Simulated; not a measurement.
Starting structure for a constructed model of the (100) surface of alpha tin, top plane replaced by bridging O, 1x1 (bottom of the slab: dihydride, held).

```
CELL_PARAMETERS angstrom
      4.70718     0.00000     0.00000
      0.00000     4.70718     0.00000
      0.00000     0.00000    28.00000
ATOMIC_POSITIONS crystal
  Sn 0.50000 0.00000 0.33203
  Sn 0.50000 0.50000 0.39147
  Sn 0.00000 0.50000 0.45090
  Sn 0.00000 0.00000 0.51034
  Sn 0.50000 0.00000 0.56978
  Sn 0.50000 0.50000 0.62921
  Sn 0.00000 0.50000 0.68865
  O  0.00000 0.00000 0.70821
  H  0.78724 0.00000 0.29179
  H  0.21276 0.00000 0.29179
```

Level of theory: PBE (plane waves to 420 eV, PAW).

Slab: 10 atoms, 11.7 Å thick at the start with caps and adatoms (thin: gaps and levels are the slab's own); k 6x6x1, smearing 0.025 eV, dipole-corrected; 4 atoms held, the rest relaxed; symmetry of the start imposed; no spin (in PBE a spin-polarised start ends no clearly lower), no spin-orbit, no U. Held atoms (counted from 1): 1, 2, 9, 10.

Task: Which atoms move most when this structure relaxes, how far, and what energy is gained?

Result: the energy falls by 0.17 eV. It is one candidate, not shown to be the stable structure of the face. Moves over a fifth of the largest (Å, atoms counted from 1):

```csv
atom,Δx,Δy,Δz
O8,0.00,0.00,-0.50
```

Path of the relaxation:

```
step  E − E_final (eV)  largest force component (eV/Å)
----  ----------------  ------------------------------
1                0.169                           0.888
2                0.033                           0.230
3                0.005                           0.105
4                0.001                           0.063
5                0.000                           0.015
6                0.000                           0.016
```
